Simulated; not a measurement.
Here is the system:

```yaml
crystal:
  lattice:
    - [-0.00715, 3.00836, 3.06855]
    - [2.95993, 0.01296, 3.04844]
    - [2.94444, 2.97275, 0.02846]
  atoms:
    - { symbol: P, position: [0.74842, 0.75043, 0.75206] }
    - { symbol: In, position: [0.00158, 0.99957, 0.99794] }
```

No spin polarisation.

Method: Kohn–Sham DFT with the PBE functional, run with PAW and 420 eV plane waves, scalar-relativistic without spin-orbit coupling, earlier PAW set. Γ-centred 10×10×10 mesh, Fermi–Dirac width 0.05 eV.

Q: What is the computed pressure (mean of the normal stresses, compression positive)?

A: -0.85 GPa.

Q: Estimate the space group.

A: P1 (No. 1).

The cells carry an imposed strain or load. Stability against distortions was not tested. The cell was made from InP in the zinc blende structure (space group F-43m, No. 216) by this change: strain tensor (xx, yy, zz, yz, xz, xy) = (−0.81, +0.14, +2.16, +0.82, +0.14, −0.38) %.
